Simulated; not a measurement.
Start from a 24-atom supercell of SnO$_{2}$ in the rutile structure (space group P4_2/mnm, No. 136; a = 4.769 Å, c = 3.211 Å) at its relaxed geometry.

Calculations: Kohn–Sham DFT with the PBEsol functional, run with PAW and 420 eV plane waves, spin-orbit coupling left out, earlier PAW set.

One neutral defect a cell, atoms relaxed at fixed cell.

One change was made to it. Results:

The largest displacement of a host atom from its site in the perfect cell comes out as 0.08 Å; the total moment of the cell is 0.0 μB; the gap of the supercell grows by 0.152 eV, from 0.92 eV to 1.08 eV; the pressure goes from zero to 0.2 GPa.

Q: Which change produced these results?
A) S on a O site, symmetric start
B) Te on a Sn site
C) O vacancy
D) Sn vacancy, symmetric start

A: C, O vacancy. For comparison, the gap of the supercell in the other runs: Te on a Sn site gives 0.90 eV; Sn vacancy, symmetric start gives zero; S on a O site, symmetric start gives 0.59 eV.

SnO$_{2}$ itself is non-magnetic; the magnetic state of each defect is the one reached from its starting moments, and another may lie lower. The cell is small, so the values are those of an ordered compound at a high defect concentration; dilute-limit values will differ. The mesh was chosen for an insulator and is coarse for the gapless case. Defects with a symmetric start kept the site's symmetry and may sit on a saddle; the others started slightly shaken. With Te present, leaving out spin-orbit coupling can change the band edges. Seeded moments were not kept for O vacancy, Te on a Sn site and S on a O site.
